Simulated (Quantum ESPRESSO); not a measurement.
**Several settings converged on NiAl (P4mm, 2 atoms in the cell)**

```
CELL_PARAMETERS angstrom
      2.88133     0.00000     0.00000
      0.00000     2.88133     0.00000
      0.00000     0.00000     2.88133
ATOMIC_POSITIONS crystal
  Al 0.50000 0.50000 0.51735
  Ni 0.00000 0.00000 0.00000
```

Base method: LDA (PZ), GBRV 1.5 ultrasoft (LDA) pseudopotentials (plane waves; Quantum ESPRESSO 7.5).

Base settings: ecutwfc = 50 Ry; ecutrho = 400 Ry; occupations = smearing; smearing = fermi-dirac; degauss = 0.0073499 Ry; potentials = {Al: al_lda_v1.uspp.F.UPF, Ni: ni_lda_v1.4.uspp.F.UPF}; K_POINTS = automatic 4 4 4 0 0 0; conv_thr = 1e-10 Ry.

The count of work is k-points × plane waves × bands × iterations; it is no time. 

**The wavefunction cutoff**

Moved along: ecutrho.

The second cell is the first with its lattice scaled by 0.98.

The mesh stays at the base's, so the ladder's end is converged at best in this setting alone.

Only quantities that move along the ladder and can be compared are tabulated.

| ecutwfc | free energy less the last step's (meV/atom) | energy of the compressed cell less the first (meV/atom) | pressure (GPa) | count of work / last |
|---|---|---|---|---|
| 22 Ry | 13646.50 | -6.81 | -818.64 | 0.10 |
| 35 Ry | 175.71 | -10.73 | -30.66 | 0.18 |
| 42 Ry | 9.82 | -17.80 | -10.31 | 0.24 |
| 75 Ry | 1.75 | -18.16 | -9.11 | 0.64 |
| 100 Ry | 0.00 | -18.18 | -9.06 | 1.0 |

Coarsest ecutwfc that holds the free energy within 5 meV/atom of the last step, with all finer ones: 75 Ry; the step before is off by 9.8 meV/atom.

Coarsest ecutwfc that holds the energy of the compressed cell less the first within 1 meV/atom of the last step, with all finer ones: 42 Ry, at 0.24 of the last step's count of work; the step before is off by 7.5 meV/atom.

Coarsest ecutwfc that holds the pressure within 0.2 GPa of the last step, with all finer ones: 75 Ry; the step before is off by 1.2 GPa.

At the lowest cutoff the pressure lies 810 GPa under the last step's, the usual sign of Pulay stress in an incomplete plane-wave basis.

**The density cutoff**

The second cell is the first with its lattice scaled by 0.98.

The mesh stays at the base's, so the ladder's end is converged at best in this setting alone.

Only quantities that move along the ladder and can be compared are tabulated.

```csv
ecutrho,free energy less the last step's (meV/atom),energy of the compressed cell less the first (meV/atom),pressure (GPa)
100 Ry,7.49,-13.82,-10.36
150 Ry,-1.00,-18.01,-8.91
200 Ry,0.08,-18.24,-9.11
250 Ry,0.02,-18.15,-9.11
300 Ry,0.01,-18.17,-9.12
400 Ry,-0.01,-18.18,-9.12
500 Ry,-0.02,-18.16,-9.12
600 Ry,-0.01,-18.17,-9.10
800 Ry,0.00,-18.19,-9.11
```

Coarsest ecutrho that holds the energy of the compressed cell less the first within 0.2 meV/atom of the last step, with all finer ones: 150 Ry; the step before is off by 4.4 meV/atom.

Coarsest ecutrho that holds the free energy within 0.5 meV/atom of the last step, with all finer ones: 200 Ry; the step before is off by 1.0 meV/atom.

Coarsest ecutrho that holds the pressure within 1 GPa of the last step, with all finer ones: 150 Ry; the step before is off by 1.2 GPa.

At 150 Ry the energy difference between the two cells is within 0.2 meV/atom of the last step's, while the total is off by 1.0 meV/atom: there, most of the error is common to both cells and cancels. At 100 Ry much of it doesn't cancel: the difference is still off by 4.4 meV/atom.

On the base run: the starting cell has typed, rounded lattice constants, without a prior relaxation at this level. Its lattice was rescaled by up to half a per cent. One atom was moved a little off its site on purpose. Spin polarisation is off. In the base run, with a pressure of about -9 GPa the cell is away from its equilibrium volume at this level. Without a gap this mesh is coarse (it stands for a supercell whose shortest vector is 12 Å).
